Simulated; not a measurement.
Consider ZnS in the wurtzite structure (space group P6_3mc, No. 186; a = 3.806 Å, c = 6.245 Å).

The other end (x = 1) is CdS in the wurtzite structure (space group P6_3mc, No. 186): 25.40 Å³/atom, gap 1.63 eV.

Level of theory: r2SCAN, scalar-relativistic without spin-orbit coupling.

Base values:

| Quantity | Result |
|---|---|
| Band gap | 2.78 eV |

Now apply this change: a fraction x = 0.333 of the Zn sites is given to Cd, ordered in a cell of 12 atoms (starting symmetry Cc) and fully relaxed.

Starting cell:

```
CELL_PARAMETERS angstrom
     -5.89152    -3.40147     0.00000
     -5.89152     3.40147     0.00000
     -3.92768     0.00000    -6.44422
ATOMIC_POSITIONS crystal
  Zn 0.99992 0.33325 0.00025
  Cd 0.66658 0.99992 0.00025
  Zn 0.33325 0.66658 0.00025
  Zn 0.83325 0.49992 0.50025
  Cd 0.49992 0.16658 0.50025
  Zn 0.16658 0.83325 0.50025
  S  0.87515 0.20848 0.37455
  S  0.54182 0.87515 0.37455
  S  0.20848 0.54182 0.37455
  S  0.70848 0.37515 0.87455
  S  0.37515 0.04182 0.87455
  S  0.04182 0.70848 0.87455
```

Problem. Predict the new mean first-shell distances and band gap.

Solution. The mean first-shell distances comes out as Zn–S 2.344 Å (shortest bond in the end compound 2.333 Å), Cd–S 2.531 Å (shortest bond in the end compound 2.544 Å); the band gap drops by 0.51 eV to 2.27 eV.

These are small ordered cells, not random alloys; other orderings at the same x differ. Semilocal Kohn–Sham gaps tend to fall short of experiment. Whether these cells are dynamically stable was not tested.
